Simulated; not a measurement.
System: quartz-high SiO2 (high-temperature phase). Method: PBEsol (PAW).

Run with plane-wave cutoff 500 eV, 12×12×6 k mesh (along the axes of the cell as run), gaussian smearing 0.02 eV, scalar-relativistic PAW data made under PBE.

Computed at the level's own relaxed cell.

**Question.** Give the computed volume per atom, lattice parameter a, c axis length and band gap.

**Answer.** 
* **volume per atom**: 13.80 Å³/atom
* **lattice parameter a**: 5.080 Å
* **c axis length**: 5.558 Å
* **band gap**: 5.55 eV (on the SCF k mesh)

Note: symmetry holds this phase in the static calculation, where it need not be a minimum; held by symmetry at 0 K, a high-temperature phase can be a saddle point.

Static lattice: no zero-point or thermal effects.

The result took roughly 90 core-seconds.
